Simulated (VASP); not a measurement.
## AgI: transverse stress against strain

AgI (wurtzite, P6_3mc, 36.129 Å³/atom and stress up to 0.20 GPa in the relaxed cell, c along z) under an equal strain ε along x and y, with z held. PBE in VASP (plane waves, PAW), 480 eV, 12×12×4 Γ-centred mesh, Gaussian smearing 0.05 eV; ions are relaxed, or left where forces stay under 0.02 eV/Å, within the symmetry of each cell. Against the start cell, which lies near the measured one, the relaxed cell differs by 5.5 % in volume and 1.7 % in c; the values below rest on it. Stress is positive for a compressed cell.

Here s stands for strain and y for stress zz.

| strain (%) | stress zz (GPa) |
|---|---|
| -2.00 | 1.18 |
| -1.50 | 0.90 |
| 0.00 | 0.20 |
| 0.50 | -0.01 |
| 2.00 | -0.53 |
| 3.00 | ? |

Task: Fit y against s with a straight line, and predict the withheld value at s = 3.00.

Result: Means: s -0.20000, y 0.348. About the means, the sum of products is -4.4270 and the sum of squares of s is 10.300; the slope is their ratio. Least squares gives y = 0.262 - 0.4298·s. Residuals (row less fit): 0.058, -0.007, -0.062, -0.057, 0.068; standard error 0.071 (degrees of freedom: 3). The slope gives the elastic constant 2C13 = 43 ± 2 GPa (± standard error of the fit, which holds the terms cut off). At the withheld row, y = 0.262 - 0.4298 × 3.0 = -1.027 GPa. The calculation gives -0.82 GPa, 0.207 GPa above the prediction (10.3 % of the range of y in the table). The row lies outside the fitted rows, so this is an extrapolation. From the scatter of the fitted rows alone, a prediction at this place has a standard error of 0.105 GPa, so the miss is 2.0 times that.

A polynomial of degree 2 through the 8 other runs of the series gives -0.80 there, so most of the miss is curvature that the fit leaves out. Spin-orbit coupling is left out, which can shift these values for the heavy elements here. Rows are the converged runs of the series near zero and its far end, less any whose ions stayed unrelaxed beside relaxed ones; series whose fitted rows scatter by over a few per cent of the range, as at a crossing or softening among them, aren't shown in this form. Most that stay on the fit to the last digits aren't either.
